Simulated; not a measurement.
Density of states of Y (P1, 4 atoms in the cell).

```yaml
crystal:
  lattice:
    - [3.62122, 0.00000, 0.00000]
    - [-1.81061, 3.13607, 0.00000]
    - [0.00000, 0.00000, 11.65131]
  atoms:
    - { symbol: Y, position: [0.99964, 0.99953, 0.99953] }
    - { symbol: Y, position: [0.00170, 0.99540, 0.50001] }
    - { symbol: Y, position: [0.33448, 0.66976, 0.25024] }
    - { symbol: Y, position: [0.66417, 0.33531, 0.75021] }
```

Method: PBE, harder PAW files (source: dft) (plane waves).

SCF settings: basis.ecutwfc = 30.9 Ry; kpoints.mp_grid.grid = 9 9 3; hamiltonian.xc = pbe; hamiltonian.pseudopotentials = {kind: paw, source: dft}; scf.occupations.method = cold; scf.occupations.width = 0.0073 Ry. Keys of the DOS step: output.dos.nscf_kmesh.grid = 14 14 5.

The starting cell was generated: these elements placed on a structure prototype, without a prior relaxation; it need not be a known phase or ordering of this composition. Its atoms were displaced at random from the sites of space group no. 194.

Total DOS (both spins), as means of the tabulated values in each energy bin; the zero is the program's Fermi level or highest filled level, and the curve is cut to this window:

(E (eV), states/eV/cell): (-7.80, 0.00); (-7.40, 0.00); (-7.00, 0.00); (-6.60, 0.00); (-6.20, 0.00); (-5.80, 0.00); (-5.40, 0.00); (-5.00, 0.00); (-4.60, 0.11); (-4.20, 0.39); (-3.80, 0.59); (-3.40, 0.80); (-3.00, 1.04); (-2.60, 1.38); (-2.20, 1.97); (-1.80, 3.51); (-1.40, 4.07); (-1.00, 4.29); (-0.60, 5.11); (-0.20, 6.70); (0.20, 7.10); (0.60, 5.30); (1.00, 7.21)

Around zero the curve holds about 7.0 states/eV/cell.

Keys are those of the program.
